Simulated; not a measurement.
```yaml
crystal:
  lattice:
    - [4.07496, 0.00000, 0.00000]
    - [-2.03748, 3.52902, 0.00000]
    - [0.00000, 0.00000, 19.70103]
  atoms:
    - { symbol: Si, position: [0.00000, 0.00000, 0.99795] }
    - { symbol: Si, position: [0.00000, 0.00000, 0.11801] }
    - { symbol: Ge, position: [0.33333, 0.66667, 0.15706] }
    - { symbol: Ge, position: [0.33333, 0.66667, 0.28385] }
    - { symbol: Ge, position: [0.66667, 0.33333, 0.32591] }
    - { symbol: Ge, position: [0.66667, 0.33333, 0.45246] }
    - { symbol: Ge, position: [0.00000, 0.00000, 0.49467] }
    - { symbol: Ge, position: [0.00000, 0.00000, 0.62128] }
    - { symbol: Ge, position: [0.33333, 0.66667, 0.66350] }
    - { symbol: Ge, position: [0.33333, 0.66667, 0.79005] }
    - { symbol: Ge, position: [0.66667, 0.33333, 0.83210] }
    - { symbol: Ge, position: [0.66667, 0.33333, 0.95890] }
```

Calculation: PBE (plane waves to 420 eV, PAW). Spin–orbit coupling is left out; PBE gaps are too small against experiment. Its k-point mesh 9×9×2, Fermi–Dirac width 0.01 eV.

Task: This cell holds two materials in layers. Name them, and give its gap.

Result: A (111) superlattice of 2 atomic layers of Si and 10 of Ge (both in the diamond type; the two Si layers are joined by the bonds along the normal, so each interface cuts through a buckled double layer), in-plane lattice that of Ge; the cell holds Si2Ge10.
```
Property                                                                              Result
---------------------------------------------------------------------  ---------------------
strain of bulk Si held on this lattice, in plane and along the normal  +5.35 %, then -1.93 %
PBE gap of the superlattice over the mesh and listed points off it             under 0.05 eV
```
